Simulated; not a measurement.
Start of a relaxation of zinc-blende CuI (1 1 1) on diamond (1 1 1) (film strained to the substrate, started from cuts of the bulks and a machine-learned relaxation; slabs C42 and Cu4I4, which can lie off the formulas), prepared with a machine-learned potential:

```yaml
crystal:
  lattice:
    - [4.37424, 0.00000, -0.00289]
    - [-2.18712, 3.78820, -0.00072]
    - [-1.65968, 0.29896, 29.28188]
  atoms:
    - { symbol: C, position: [0.53133, 0.53256, 0.03936] }
    - { symbol: C, position: [0.44481, 0.17853, 0.04165] }
    - { symbol: C, position: [0.79762, 0.26566, 0.03931] }
    - { symbol: C, position: [0.60731, 0.65478, 0.08868] }
    - { symbol: C, position: [0.29246, 0.00615, 0.08849] }
    - { symbol: C, position: [0.94098, 0.32080, 0.08860] }
    - { symbol: C, position: [0.95813, 0.66503, 0.10467] }
    - { symbol: C, position: [0.61745, 0.98651, 0.10690] }
    - { symbol: C, position: [0.28083, 0.32342, 0.10688] }
    - { symbol: C, position: [0.97173, 0.65586, 0.15801] }
    - { symbol: C, position: [0.63570, 0.98363, 0.15915] }
    - { symbol: C, position: [0.29991, 0.31936, 0.15913] }
    - { symbol: C, position: [0.30779, 0.65142, 0.17662] }
    - { symbol: C, position: [0.97515, 0.98406, 0.17662] }
    - { symbol: C, position: [0.64273, 0.31922, 0.17618] }
    - { symbol: C, position: [0.32645, 0.64760, 0.22935] }
    - { symbol: C, position: [0.99352, 0.98054, 0.22935] }
    - { symbol: C, position: [0.66069, 0.31491, 0.22904] }
    - { symbol: C, position: [0.66612, 0.64605, 0.24682] }
    - { symbol: C, position: [0.33359, 0.98032, 0.24681] }
    - { symbol: C, position: [0.99932, 0.31285, 0.24682] }
    - { symbol: C, position: [0.68494, 0.64224, 0.29958] }
    - { symbol: C, position: [0.35239, 0.97698, 0.29959] }
    - { symbol: C, position: [0.01766, 0.30953, 0.29959] }
    - { symbol: C, position: [0.02587, 0.64306, 0.31718] }
    - { symbol: C, position: [0.69122, 0.97362, 0.31718] }
    - { symbol: C, position: [0.35645, 0.30840, 0.31718] }
    - { symbol: C, position: [0.04519, 0.64006, 0.37004] }
    - { symbol: C, position: [0.71014, 0.96968, 0.37000] }
    - { symbol: C, position: [0.37484, 0.30502, 0.37001] }
    - { symbol: C, position: [0.38364, 0.63754, 0.38874] }
    - { symbol: C, position: [0.05059, 0.97061, 0.38875] }
    - { symbol: C, position: [0.71512, 0.30321, 0.38591] }
    - { symbol: C, position: [0.40326, 0.63439, 0.44262] }
    - { symbol: C, position: [0.07038, 0.96743, 0.44265] }
    - { symbol: C, position: [0.73316, 0.29965, 0.43652] }
    - { symbol: C, position: [0.74280, 0.61997, 0.45832] }
    - { symbol: C, position: [0.42164, 0.97893, 0.45868] }
    - { symbol: C, position: [0.06271, 0.30023, 0.45837] }
    - { symbol: C, position: [0.76968, 0.49410, 0.50726] }
    - { symbol: C, position: [0.57501, 0.11192, 0.50853] }
    - { symbol: C, position: [0.95806, 0.30782, 0.50749] }
    - { symbol: Cu, position: [0.54152, 0.05751, 0.57280] }
    - { symbol: Cu, position: [0.97940, 0.77488, 0.69736] }
    - { symbol: Cu, position: [0.35601, 0.43366, 0.81410] }
    - { symbol: Cu, position: [0.73176, 0.09186, 0.92974] }
    - { symbol: I, position: [0.91273, 0.75791, 0.60730] }
    - { symbol: I, position: [0.31926, 0.43759, 0.72359] }
    - { symbol: I, position: [0.69764, 0.09850, 0.83800] }
    - { symbol: I, position: [0.07079, 0.75575, 0.94812] }
```

Computed with PBE (plane waves to 420 eV, PAW). Scalar-relativistic, without spin–orbit coupling; the runs are not spin-polarised. Its k-point mesh 6×6×1, Fermi–Dirac width 0.05 eV.

Held fixed: cell quantities a, b, gamma; free forces relaxed under 0.04 eV/Å.

What does it relax into, and how much energy is released?

The energy falls by 3.008 eV, and the end has space group P1.

```yaml
crystal:
  lattice:
    - [4.37292, -0.00076, -0.10722]
    - [-2.18710, 3.78821, 0.00052]
    - [-2.35762, -0.09442, 29.33707]
  atoms:
    - { symbol: C, position: [0.52513, 0.46403, 0.04001] }
    - { symbol: C, position: [0.33060, 0.08476, 0.03829] }
    - { symbol: C, position: [0.71615, 0.27645, 0.03936] }
    - { symbol: C, position: [0.55540, 0.60419, 0.08838] }
    - { symbol: C, position: [0.22524, 0.94877, 0.08775] }
    - { symbol: C, position: [0.88298, 0.27828, 0.08835] }
    - { symbol: C, position: [0.90621, 0.61689, 0.10635] }
    - { symbol: C, position: [0.56777, 0.94246, 0.10575] }
    - { symbol: C, position: [0.23076, 0.27890, 0.10596] }
    - { symbol: C, position: [0.94603, 0.62354, 0.15910] }
    - { symbol: C, position: [0.60920, 0.95174, 0.15890] }
    - { symbol: C, position: [0.27396, 0.28683, 0.15897] }
    - { symbol: C, position: [0.29019, 0.62299, 0.17675] }
    - { symbol: C, position: [0.95658, 0.95643, 0.17674] }
    - { symbol: C, position: [0.62299, 0.28961, 0.17621] }
    - { symbol: C, position: [0.33102, 0.63011, 0.22953] }
    - { symbol: C, position: [0.99733, 0.96356, 0.22951] }
    - { symbol: C, position: [0.66395, 0.29672, 0.22926] }
    - { symbol: C, position: [0.67781, 0.63216, 0.24704] }
    - { symbol: C, position: [0.34465, 0.96623, 0.24702] }
    - { symbol: C, position: [0.01063, 0.29910, 0.24704] }
    - { symbol: C, position: [0.71860, 0.63929, 0.29988] }
    - { symbol: C, position: [0.38545, 0.97334, 0.29987] }
    - { symbol: C, position: [0.05145, 0.30625, 0.29988] }
    - { symbol: C, position: [0.06719, 0.64320, 0.31749] }
    - { symbol: C, position: [0.73154, 0.97360, 0.31748] }
    - { symbol: C, position: [0.39760, 0.30921, 0.31749] }
    - { symbol: C, position: [0.10826, 0.65067, 0.37036] }
    - { symbol: C, position: [0.77244, 0.98044, 0.37035] }
    - { symbol: C, position: [0.43804, 0.31622, 0.37036] }
    - { symbol: C, position: [0.45420, 0.65164, 0.38918] }
    - { symbol: C, position: [0.12002, 0.98491, 0.38829] }
    - { symbol: C, position: [0.78536, 0.31794, 0.38640] }
    - { symbol: C, position: [0.49721, 0.65951, 0.44465] }
    - { symbol: C, position: [0.16175, 0.99243, 0.44184] }
    - { symbol: C, position: [0.82442, 0.32462, 0.43694] }
    - { symbol: C, position: [0.85108, 0.65487, 0.45900] }
    - { symbol: C, position: [0.51484, 0.01056, 0.45885] }
    - { symbol: C, position: [0.15946, 0.31923, 0.45899] }
    - { symbol: C, position: [0.91309, 0.54188, 0.50823] }
    - { symbol: C, position: [0.66224, 0.15320, 0.50860] }
    - { symbol: C, position: [0.05715, 0.30015, 0.50854] }
    - { symbol: Cu, position: [0.25233, 0.99886, 0.54895] }
    - { symbol: Cu, position: [0.84523, 0.82157, 0.69388] }
    - { symbol: Cu, position: [0.28493, 0.50983, 0.81345] }
    - { symbol: Cu, position: [0.70242, 0.18408, 0.93339] }
    - { symbol: I, position: [0.72324, 0.77439, 0.60710] }
    - { symbol: I, position: [0.20060, 0.49229, 0.72509] }
    - { symbol: I, position: [0.63944, 0.18063, 0.84374] }
    - { symbol: I, position: [0.05333, 0.85278, 0.95910] }
```
